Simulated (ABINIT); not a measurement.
# ABINIT run on LiTl (Pm-3m, 2 atoms in the cell): self-consistent single point

Method of the run: PBEsol, norm-conserving pseudopotentials (PseudoDojo nc-sr-04 PBEsol standard) (plane waves; ABINIT).

The input file:

```
# LiTl, PseudoDojo nc-sr-04 PBEsol standard
pp_dirpath "./"
pseudos "Li.upf, Tl.upf"
acell 6.5002421290 6.5002421290 6.5002421290
rprim
         1.0000000000    0.0000000000    0.0000000000
         0.0000000000    1.0000000000    0.0000000000
         0.0000000000    0.0000000000    1.0000000000
natom 2
ntypat 2
znucl 3 81
typat 1 2
xcart
         0.0000000000    0.0000000000    0.0000000000
         3.2501210645    3.2501210645    3.2501210645
ecut 1007 eV
occopt 7
tsmear 0.00183747
nband 13
kptopt 1
ngkpt 13 13 13
nshiftk 1
shiftk 0 0 0
nstep 60
tolvrs 1.0e-11
prtwf 0
prtden 0
enunit 2
```

The program printed (abridged):

```
 Symmetries : space group Pm -3 m (#221); Bravais cP (primitive cubic)

 -outvars: echo values of preprocessed input variables --------
            acell      6.5002421290E+00  6.5002421290E+00  6.5002421290E+00 Bohr
             ecut      3.70065707E+01 Hartree
           enunit           2
              ixc     -116133
         kptrlatt       13    0    0      0   13    0      0    0   13
          kptrlen      8.45031477E+01
            natom           2
            nband          13
            ngfft          36      36      36
             nkpt          84
            nstep          60
             nsym          48
           ntypat           2
           occopt           7
          spgroup         221
           tolvrs      1.00000000E-11
           tsmear      1.83747000E-03 Hartree
            typat      1  2
             xred      0.0000000000E+00  0.0000000000E+00  0.0000000000E+00
                       5.0000000000E-01  5.0000000000E-01  5.0000000000E-01
            znucl        3.00000   81.00000

== DATASET  1 ==================================================================

 Real(R)+Recip(G) space primitive vectors, cartesian coordinates (Bohr,Bohr^-1):
 R(1)=  6.5002421  0.0000000  0.0000000  G(1)=  0.1538404  0.0000000  0.0000000
 R(2)=  0.0000000  6.5002421  0.0000000  G(2)=  0.0000000  0.1538404  0.0000000
 R(3)=  0.0000000  0.0000000  6.5002421  G(3)=  0.0000000  0.0000000  0.1538404
 Unit cell volume ucvol=  2.7465569E+02 bohr^3
 Angles (23,13,12)=  9.00000000E+01  9.00000000E+01  9.00000000E+01 degrees

 getcut: wavevector=  0.0000  0.0000  0.0000  ngfft=  36  36  36
         ecut(hartree)=     37.007   => boxcut(ratio)=   2.02241

12 -116133 1 -1 1944                          pspcod,pspxc,lmax,lloc,mmax
     nproj     2     2     0

12 -116133 2 -1 2008                          pspcod,pspxc,lmax,lloc,mmax
     nproj     2     2     2

   6.37634242E+02                                ecore*ucvol(ha*bohr**3)

_setup2: Arith. and geom. avg. npw (full set) are    2953.303    2953.289

--- !BeginCycle
solver: {iscf: 7, nstep: 60, nline: 4, wfoptalg: 0, }
tolerances: {tolvrs: 1.00E-11, }
...

     iter   Etot(hartree)      deltaE(h)  residm     vres2
 ETOT  1  -67.795079977341    -6.780E+01 1.989E-01 2.176E+01
 ETOT  2  -67.863816717267    -6.874E-02 5.226E-02 3.208E-01
 ETOT  3  -67.863878885883    -6.217E-05 2.419E-03 9.597E-02
 ETOT  4  -67.863890522493    -1.164E-05 9.960E-04 8.572E-03
 ETOT  5  -67.863892590026    -2.068E-06 3.892E-04 5.013E-05
 ETOT  6  -67.863892597142    -7.116E-09 2.786E-04 8.987E-07
 ETOT  7  -67.863892597338    -1.952E-10 1.660E-04 9.324E-10
 ETOT  8  -67.863892597336     1.151E-12 8.069E-05 4.974E-11
 ETOT  9  -67.863892597335     1.407E-12 1.048E-04 3.298E-13

 At SCF step    9       vres2   =  3.30E-13 < tolvrs=  1.00E-11 =>converged.

 Cartesian components of stress tensor (hartree/bohr^3)
  sigma(1 1)=  2.57954717E-05  sigma(3 2)=  0.00000000E+00
  sigma(2 2)=  2.57954717E-05  sigma(3 1)=  0.00000000E+00
  sigma(3 3)=  2.57954717E-05  sigma(2 1)=  0.00000000E+00

 ----iterations are completed or convergence reached----

 reduced coordinates (array xred) for    2 atoms
       0.000000000000      0.000000000000      0.000000000000
       0.500000000000      0.500000000000      0.500000000000
 cartesian forces (eV/Angstrom) at end:
    1     -0.00000000000000    -0.00000000000000    -0.00000000000000
    2     -0.00000000000000    -0.00000000000000    -0.00000000000000
 frms,max,avg= 0.0000000E+00 0.0000000E+00   0.000E+00  0.000E+00  0.000E+00 e/A
 length scales=  6.500242129000  6.500242129000  6.500242129000 bohr
              =  3.439779984983  3.439779984983  3.439779984983 angstroms
 Fermi (or HOMO) energy (hartree) =   0.17271   Average Vxc (hartree)=  -0.36685
 Eigenvalues (hartree) for nkpt=  84  k points:
 kpt#   1, nband= 13, wtk=  0.00046, kpt=  0.0000  0.0000  0.0000 (reduced coord)
  -1.52230   -0.26873   -0.26873   -0.24843   -0.24843   -0.24843   -0.17117    0.30035
   0.30035    0.30035    0.45576    0.45858    0.45858
      occupation numbers for kpt#   1
   2.00000    2.00000    2.00000    2.00000    2.00000    2.00000    2.00000    0.00000
   0.00000    0.00000    0.00000    0.00000    0.00000
 prteigrs : prtvol=0 or 1, do not print more k-points.

 Fermi (or HOMO) energy (eV) =   4.69971   Average Vxc (eV)=  -9.98258
 Eigenvalues (   eV  ) for nkpt=  84  k points:
 kpt#   1, nband= 13, wtk=  0.00046, kpt=  0.0000  0.0000  0.0000 (reduced coord)
 -41.42383   -7.31263   -7.31263   -6.76002   -6.76002   -6.76002   -4.65787    8.17285
   8.17285    8.17285   12.40180   12.47867   12.47867
 prteigrs : prtvol=0 or 1, do not print more k-points.

--- !EnergyTerms
comment             : Components of total free energy in Hartree
kinetic             :  3.64619460007601E+01
hartree             :  1.28471224184813E+01
xc                  : -2.06707177242284E+01
Ewald energy        : -4.36591395940090E+01
psp_core            :  2.32157666091439E+00
local_psp           : -4.02058699962656E+01
non_local_psp       : -1.49587688504939E+01
internal            : -6.78638510848411E+01
'-kT*entropy'       : -4.15124939038605E-05
total_energy        : -6.78638925973350E+01
total_energy_eV     : -1.84667043169990E+03
band_energy         : -5.51174566657326E+00
...

-Cartesian components of stress tensor (GPa)         [Pressure= -7.5893E-01 GPa]
- sigma(1 1)=  7.58928850E-01  sigma(3 2)=  0.00000000E+00
- sigma(2 2)=  7.58928850E-01  sigma(3 1)=  0.00000000E+00
- sigma(3 3)=  7.58928850E-01  sigma(2 1)=  0.00000000E+00

 Calculation completed.
```

The run converged in 9 iterations.

The starting cell comes from a database of computed structures (which also holds hypothetical and non-ambient phases and stackings), without a prior relaxation at this level.

Cost on one core of a shared machine: roughly 70 s.
